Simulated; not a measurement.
## Ce, response to strain

Start from Ce in the fcc (Cu type) structure (space group Fm-3m, No. 225; a = 4.5898 Å; relaxed with 0.1 eV smearing). Axes: x, y, z lie along the cube axes.

Strains are applied to the cell and any free atomic positions relax; under biaxial strain the out-of-plane vector relaxes too.

All numbers come from DFT with PBEsol, PAW potentials and a 420 eV plane-wave cutoff, scalar-relativistic without spin-orbit coupling, earlier PAW set.

Notes on the quantities. pressure: mean of the normal stresses, compression positive; energy relative to the base: free energy F.

```tsv
variant	pressure	space group	energy relative to the base
base	0.0 GPa	Fm-3m (No. 225)	0 meV/atom
biaxial strain −0.62 %, plane normal [001], relaxed out of plane	0.3 GPa	I4/mmm (No. 139)	+0.4 meV/atom
biaxial strain +2.05 %, plane normal [001], relaxed out of plane	-1.0 GPa	I4/mmm (No. 139)	+4.7 meV/atom
biaxial strain −3.67 %, plane normal [111], relaxed out of plane	3.6 GPa	R-3m (No. 166)	+29 meV/atom
isotropic strain −4.66 %	9.5 GPa	Fm-3m (No. 225)	+83 meV/atom
isotropic strain −1.95 %	3.2 GPa	Fm-3m (No. 225)	+13 meV/atom
isotropic strain +0.86 %	-1.1 GPa	Fm-3m (No. 225)	+2.3 meV/atom
uniaxial strain ε_yy = +1.17 %	-0.5 GPa	I4/mmm (No. 139)	+0.7 meV/atom
uniaxial strain ε_yy = +5.59 %	-2.3 GPa	I4/mmm (No. 139)	+14 meV/atom
tensor shear ε_yz = +3.89 %	0.3 GPa	Immm (No. 71)	+27 meV/atom
```

Open 4f shells without U are poorly described, and the f state was not checked. Stability against distortions was not tested. Starting moments died away, wholly or in part, for the base; another magnetic solution may exist. The final runs are not spin-polarised.
